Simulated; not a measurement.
## Amorphous Ti20O41Ag2

A CHGNet melt-quench gave the starting glass, which DFT then relaxed. O atoms were pushed apart under 1.9 Å during the dynamics, to hinder bonds among them. The hot cell started wider than the set density and was brought back towards it in steps. It is the lowest in DFT energy of 2 quenches. It is a model cell: composition and starting density were chosen by hand, and all elements were melted together. No dispersion term was used.

Methods: PBE, scalar-relativistic without spin-orbit coupling; r2SCAN, scalar-relativistic without spin-orbit coupling; HSE06, scalar-relativistic without spin-orbit coupling. Geometry, pressure, stress and energy are those of the PBE run. Its sampling: a 2×2×2 Γ-centred mesh; Fermi-Dirac width 0.02 eV; no spin polarisation. Other functionals are single points at the zone centre (r2SCAN at 500 eV; exact exchange cut at the cell's faces), free to take moments where seeds were set. At PBE the levels at the filled edge of the gap are localised (band-tail or defect states), and the nearest spread-out levels lie 2.7 eV apart at the zone centre.

| Item | Result |
|---|---|
| Number of atoms in the cell | 63 |
| Density (held, not predicted) | 3.87 g/cm^3 |
| Volume per atom | 12.44 Å³ |
| Pressure on a 2×2×2 Γ-centred mesh | -0.09 GPa |
| Largest force and stress component on that mesh (the relaxation ran on the zone centre alone) | 0.16 eV/Å and 0.1 GPa |
| Energy relative to anatase TiO2 + Ag2O (Pn-3m) (lowest mix at this level among the phases computed, not always the ambient ones) | 122 meV/atom |
| Level gap on a 2×2×2 Γ-centred mesh (PBE) | 2.20 eV |
| Level gap at the zone centre (PBE) | 2.34 eV |
| Level gap at the zone centre (r2SCAN) | 2.61 eV |
| Level gap at the zone centre (HSE06) | 3.88 eV |

Cut-offs for bonds: Ti-Ti 3.12 Å, Ti-O 2.52 Å, Ti-Ag 3.16 Å, O-O 1.58 Å, O-Ag 2.53 Å, Ag-Ag 3.19 Å. Two cations that share two anions don't count as bonded, nor two that share one unless they lie closer than Ti-Ti 3.04 Å, Ti-Ag 3.07 Å, Ag-Ag 3.10 Å.

The mean coordination of Ti by anions is 5.50 (1 with 4, 10 with 5, 7 with 6, 2 with 7); 1 close contacts or bonds to cations besides. The mean coordination of O is 2.83 (11 with 2, 26 with 3, 4 with 4) and the mean coordination of Ag by anions is 3.00 (1 with 2, 1 with 4); 1 close contacts or bonds to cations besides. The mean Ti-O bond comes out as 1.972 Å (spread 0.140 Å, 110 counted). The mean O-Ag bond is 2.362 Å (spread 0.104 Å, 6 counted).

Its density started from a set value of 3.87 g/cm³. The simulated quench (nominally 240 K/ps over its main leg) is rapid and tends to freeze in more defects than a deposited or slowly cooled glass has. Values belong to this one cell and scatter from quench to quench. The volume was held where the preparation left it and the shape relaxed, at a PBE pressure of -0.1 GPa (tension). On a 2×2×2 Γ-centred mesh force components of up to 0.16 eV/Å stay, since the relaxation ran on the zone centre alone.
